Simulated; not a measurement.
# Several settings converged on Tc₃Pt (P3m1, 8 atoms in the cell)

```
CELL_PARAMETERS angstrom
      5.49734     0.00000     0.00000
     -2.74867     4.76084     0.00000
      0.00000     0.00000     4.35916
ATOMIC_POSITIONS crystal
  Tc 0.15750 0.31500 0.25000
  Tc 0.84250 0.68500 0.75000
  Tc 0.84250 0.15750 0.75000
  Tc 0.15750 0.84250 0.25000
  Tc 0.68500 0.84250 0.25000
  Tc 0.31500 0.15750 0.75000
  Pt 0.33333 0.66667 0.76147
  Pt 0.66667 0.33333 0.25000
```

Base method: PBEsol, default PAW files made with PBE (plane waves).

Base settings: basis.ecutwfc = 36.7 Ry; kpoints.mp_grid.grid = 4 4 5; hamiltonian.xc = pbesol; hamiltonian.pseudopotentials = {kind: paw} (the program's default PAW files); scf.occupations.method = gaussian; scf.occupations.width = 0.0073 Ry.

The count of work is k-points × plane waves × bands × iterations; it is no time. Core times come from one kind of shared machine, to one figure; runs under 30 s give none.

**The k-point mesh at a smearing width of 0.02 eV**

In this ladder: scf.occupations.width = 0.0015 Ry.

Only quantities that move along the ladder and can be compared are tabulated.

```csv
kpoints.mp_grid.grid,free energy less the last step's (meV/atom),pressure (GPa),largest difference of a force vector from the last step's (eV/Å)
3 3 3,-28.33,-2.55,0.018
4 4 5,3.88,-2.19,0.185
6 6 7,-1.89,-2.27,0.114
9 9 10,-0.61,-2.37,0.041
11 11 12,-0.86,-2.35,0.040
17 17 18,0.00,-2.36,0.000
```

Coarsest kpoints.mp_grid.grid that holds the forces within 0.02 eV/Å: not settled: the last two steps still differ by 0.040 eV/Å, over half the tolerance, so the ladder does not show it.

Coarsest kpoints.mp_grid.grid that holds the pressure within 0.1 GPa of the last step, with all finer ones: 6 6 7; the step before is off by 0.16 GPa.

Coarsest kpoints.mp_grid.grid that holds the free energy within 5 meV/atom of the last step, with all finer ones: 4 4 5; the step before is off by 28 meV/atom.

**The mesh under tetrahedron occupations**

In this ladder: scf.occupations.method = tetrahedron; scf.occupations.width = default.

Only quantities that move along the ladder and can be compared are tabulated.

```tsv
kpoints.mp_grid.grid	free energy less the last step's (meV/atom)	pressure (GPa)	largest difference of a force vector from the last step's (eV/Å)	count of work / last	core time / last (rough)
3 3 3	-14.00	-2.24	0.039	0.029	–
5 5 5	4.26	-2.15	0.023	0.076	–
7 7 8	0.97	-2.30	0.019	0.21	0.2
11 11 11	0.26	-2.34	0.004	0.58	0.6
13 13 14	0.00	-2.35	0.000	1.0	1
```

Coarsest kpoints.mp_grid.grid that holds the free energy within 5 meV/atom of the last step, with all finer ones: 5 5 5, at 0.076 of the last step's count of work; the step before is off by 14 meV/atom.

Coarsest kpoints.mp_grid.grid that holds the pressure within 0.1 GPa of the last step, with all finer ones: 7 7 8, at 0.21 of the last step's count of work and about 0.2 of the last step's time; the step before is off by 0.21 GPa.

Coarsest kpoints.mp_grid.grid that holds the forces within 0.01 eV/Å of the last step, with all finer ones: 11 11 11; the step before is off by 0.019 eV/Å.

On the base run: the starting cell comes from a database of computed structures (which also holds hypothetical and non-ambient phases and stackings), without a prior relaxation at this level. Its lattice was rescaled by up to half a per cent. One atom was moved a little off its site on purpose. Spin polarisation is off. The program's pressure includes its estimate of the finite-basis (Pulay) stress. The cutoff lies below the one recommended for these files.

Keys are those of the program.
